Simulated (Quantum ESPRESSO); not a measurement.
Troubleshooting Quantum ESPRESSO: a failed run on CdI2 (P-3m1, 15 atoms in the cell). The aim is a self-consistent single point with DFT, PBE, plane waves, GBRV 1.5 ultrasoft (PBE) pseudopotentials.

Cell that was meant: a = 4.3468 Å, b = 4.3468 Å, c = 36.8602 Å, α = 90.00°, β = 90.00°, γ = 120.00°.

Part of the input:

```fortran
    ecutrho = 200,
    occupations = 'fixed',
    nbnd = 69,
&electrons
    conv_thr = 1.0d-10,
    mixing_beta = 0.7,
/
```

Output (repeated stretches shortened):

```
     This program is part of the open-source Quantum ESPRESSO suite
     for quantum simulation of materials; please cite

 %%%%%%%%%%%%%%%%%%%%%%%%%%%%%%%%%%%%%%%%%%%%%%%%%%%%%%%%%%%%%%%%%%%%%%%%%%%%%%
     Error in routine  read_namelists (1):
      bad line in namelist &system: "&electrons" (error could be in the previous line)
 %%%%%%%%%%%%%%%%%%%%%%%%%%%%%%%%%%%%%%%%%%%%%%%%%%%%%%%%%%%%%%%%%%%%%%%%%%%%%%

     stopping ...
```

### Question
Read the log: what does the program object to, and what is the fix?

### Answer
The fault is a namelist without its closing slash. The reader runs on into the next namelist. To fix it, close the namelist. The program stopped before any SCF iteration.

The sound input it was made from differs as follows (other fixes are possible):
```diff
+/
```

With that input, the run converged in 13 iterations: free energy E − TS -16745.5583 eV; top of the valence band (on the code's own zero) 2.80 eV; gap on the k-point mesh 2.31 eV; pressure -0.47 GPa; largest force (vector length) 0.151 eV/Å (DFT, PBE, plane waves, GBRV 1.5 ultrasoft (PBE) pseudopotentials).

On the sound input: the starting cell comes from a database of computed structures (which also holds hypothetical and non-ambient phases and stackings), without a prior relaxation at this level. Its lattice was rescaled by a random factor within 2.5 % of one. Spin-orbit coupling is off.
